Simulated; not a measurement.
Several settings converged on ZnS (P6_3mc, 4 atoms in the cell)

```yaml
crystal:
  lattice:
    - [1.90045, -3.29168, 0.00000]
    - [1.90045, 3.29168, 0.00000]
    - [0.00000, 0.00000, 6.22870]
  atoms:
    - { symbol: Zn, position: [0.66667, 0.33333, 0.50000] }
    - { symbol: Zn, position: [0.33333, 0.66667, 0.00000] }
    - { symbol: S, position: [0.66667, 0.33333, 0.87500] }
    - { symbol: S, position: [0.33333, 0.66667, 0.37500] }
```

Base method: PBEsol, default PAW files made with PBE (plane waves).

Base settings: basis.ecutwfc = 420 eV; kpoints.mp_grid.grid = 8 8 4; hamiltonian.xc = pbesol; hamiltonian.pseudopotentials = {kind: paw} (the program's default PAW files); scf.occupations.method = fermi_dirac; scf.occupations.width = 0.02 eV.

The count of work is k-points × plane waves × bands × iterations; it is no time. 

**The force threshold of a relaxation**

On ZnS (P3m1, 4 atoms in the cell): one atom moved by 0.15 angstrom.

In this ladder: relax = atoms.

The mesh stays at the base's, so the ladder's end is converged at best in this setting alone.

Only quantities that move along the ladder and can be compared are tabulated.

```tsv
relax.f_tol	largest force left (eV/Å)	relaxation steps
0.2 eV/Å	0.0360	3
0.1 eV/Å	0.0359	4
0.05 eV/Å	0.0358	4
0.02 eV/Å	0.0008	5
0.005 eV/Å	0.0008	6
0.001 eV/Å	0.0008	6
```

Coarsest relax.f_tol that holds the largest force left within 0.02 eV/Å of the last step, with all finer ones: 0.02 eV/Å; the step before is off by 0.035 eV/Å.

**The size of a vacancy's supercell**

On ZnS (P6_3mc, 8 atoms in the cell), and larger cells.

Steps: 2 x 1 x 1 supercell, one S atom taken out, nothing relaxed; 2 x 2 x 1 supercell, one S atom taken out, nothing relaxed; and so on, with the mesh thinned in proportion.

Only quantities that move along the ladder and can be compared are tabulated.

```csv
atoms,energy of the cell with the vacancy less the whole one (holds the removed atom on the program's zero: only its change counts) (eV),count of work / last
8,888.958,0.068
16,889.083,0.096
32,889.085,0.25
48,889.121,1.0
```

Smallest size that holds the energy of the cell with the vacancy less the whole one (holds the removed atom on the program's zero: only its change counts) within 0.1 eV of the last step, with all finer ones: 16, at 0.096 of the last step's count of work; the step before is off by 0.16 eV.

On the base run: the starting cell has typed, rounded lattice constants, without a prior relaxation at this level. Its lattice was rescaled by up to half a per cent.

Left out of this page: 1 run of the series stopped by limits of time or memory.

Keys are those of the program.
